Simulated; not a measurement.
GaAs under load (space group P6_3mc), r2SCAN with spin-orbit coupling, rigid bands. Condition of this run: biaxial stress in the c plane of -2.4 GPa (compression positive) (the target of the relaxation). Band gap 0.73 eV, N_c = 2.69e18 cm⁻³ and N_v = 1.08e19 cm⁻³ at 300 K, conductivity masses along x (a = (4.05, 0.00, 0.00) Å; b = (-2.03, 3.51, 0.00) Å; c = (0.00, 0.00, 6.54) Å) of 0.103 mₑ (electrons) and 0.546 mₑ (holes). Take k_BT = 0.02585 eV.

**Question.** Find the intrinsic carrier density and the intrinsic Fermi level.

**Answer.** n_i = √(N_c N_v) exp(−E_g/2k_BT) = 5.39e18 × exp(−14.12) = 4.0e12 cm⁻³. The level lies (k_BT/2) ln(N_v/N_c) = 18 meV from mid-gap (positive towards the conduction band). Each 0.1 eV added to the gap lowers n_i by a factor of 6.9.

**Question.** What thermal injection velocity √(2k_BT/πm) limits a ballistic channel along the direction named?

**Answer.** 1.68e7 cm/s for electrons and 7.28e6 cm/s for holes, a ratio of √(m_h/m_e) = 2.30, for dilute carriers.

**Question.** A film of it is 5 nm thick, with its normal along the direction named. Estimate the confinement energies in an infinite well.

**Answer.** ħ²π²/(2m t²) = 0.376 eV·nm²/(m/mₑ × t²) gives 146 meV for electrons and 27.5 meV for holes, so the gap would widen to about 0.90 eV. Finite barriers and nonparabolic bands lower this, and with several valleys or bands the heaviest mass along the normal sets the lowest level, not this average.

Rigid bands with the computed gap; masses take one relaxation time for all states. Geometry: cell and atoms relaxed with PBEsol.
